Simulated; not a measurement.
Start of a relaxation of Hf-slab on WS2 (a run towards one local minimum of the spacing) (WS2 trigonal-prismatic (1H); layers strained to one cell):

```yaml
crystal:
  lattice:
    - [3.15936, 0.00000, 0.00000]
    - [-1.57968, 2.73608, 0.00000]
    - [0.00000, 0.00000, 31.54000]
  atoms:
    - { symbol: S, position: [0.66667, 0.33333, 0.28535] }
    - { symbol: W, position: [0.33333, 0.66667, 0.33513] }
    - { symbol: S, position: [0.66667, 0.33333, 0.38491] }
    - { symbol: Hf, position: [0.33333, 0.66667, 0.47685] }
    - { symbol: Hf, position: [0.00000, 0.00000, 0.55612] }
    - { symbol: Hf, position: [0.33333, 0.66667, 0.63538] }
    - { symbol: Hf, position: [0.00000, 0.00000, 0.71465] }
```

All values below come from PBE (plane waves to 420 eV, PAW). Spin–orbit coupling is left out. Its k-point mesh 15×15×1, Fermi–Dirac width 0.05 eV. A dipole correction is on.

Without a dispersion term the force test is met over a range of spacings. Held fixed: the whole cell; x and y of atoms 6, 7 are held; free forces relaxed under 0.012 eV/Å.

**Question.** What does it relax into, and how much energy is released?

**Answer.** The energy falls by 0.614 eV, and the end has space group P3m1, which the start had and the run cannot lower; the largest move of an atom within the cell is 0.630 Å (S3).

```yaml
crystal:
  lattice:
    - [3.15936, 0.00000, 0.00000]
    - [-1.57968, 2.73608, 0.00000]
    - [0.00000, 0.00000, 31.54000]
  atoms:
    - { symbol: S, position: [0.66667, 0.33333, 0.30067] }
    - { symbol: W, position: [0.33333, 0.66667, 0.35016] }
    - { symbol: S, position: [0.66667, 0.33333, 0.40488] }
    - { symbol: Hf, position: [0.33333, 0.66667, 0.46279] }
    - { symbol: Hf, position: [0.00000, 0.00000, 0.54192] }
    - { symbol: Hf, position: [0.33333, 0.66667, 0.62605] }
    - { symbol: Hf, position: [0.00000, 0.00000, 0.70192] }
```
